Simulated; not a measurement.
Consider a 16-atom cell of (Zn,Cd)GeP2 started in the chalcopyrite structure, site fractions Zn 0.500, Cd 0.500, short-range order 0.00 among the nearest mixed sites of the first mixed sublattice (0 is random, a negative value favours unlike neighbours), space group P222_1 at the end, an ordered arrangement that its symmetry holds. Its start:

```
CELL_PARAMETERS angstrom
      5.65944     0.00000     0.00000
      0.00000     5.66432     0.00000
      0.00000     0.00000    10.93085
ATOMIC_POSITIONS crystal
  Cd 0.00000 0.00000 0.00448
  Zn 0.50000 0.50000 0.49543
  Zn 0.00000 0.50000 0.25457
  Cd 0.50000 0.00000 0.74552
  Ge 0.00000 0.00000 0.49374
  Ge 0.50000 0.50000 0.00688
  Ge 0.50000 0.00000 0.25626
  Ge 0.00000 0.50000 0.74312
  P  0.23226 0.26142 0.61288
  P  0.73226 0.73858 0.13712
  P  0.75000 0.28242 0.87500
  P  0.25000 0.75440 0.37500
  P  0.26774 0.26142 0.13712
  P  0.76774 0.73858 0.61288
  P  0.75000 0.24560 0.37500
  P  0.25000 0.71758 0.87500
```

Level of theory: PBE (plane waves to 420 eV, PAW). No spin–orbit coupling; PBE gaps are too small against experiment. Its k-point mesh 4×4×2, Fermi–Dirac width 0.01 eV.

**Question.** Predict the alloy's volume, bond lengths and gap.

**Answer.** 
| Item | Value |
|---|---|
| volume per atom | 21.80 Å³ |
| Ge–P bonds (within 1.22 times the sum of covalent radii) | 2.363 Å on average, from 2.358 to 2.368 (16) |
| Cd–P bonds (within 1.22 times the sum of covalent radii) | 2.538 Å on average, from 2.537 to 2.538 (8) |
| P–Zn bonds (within 1.22 times the sum of covalent radii) | 2.423 Å on average, from 2.423 to 2.424 (8) |
| PBE gap over the mesh and listed points off it | 0.82 eV |
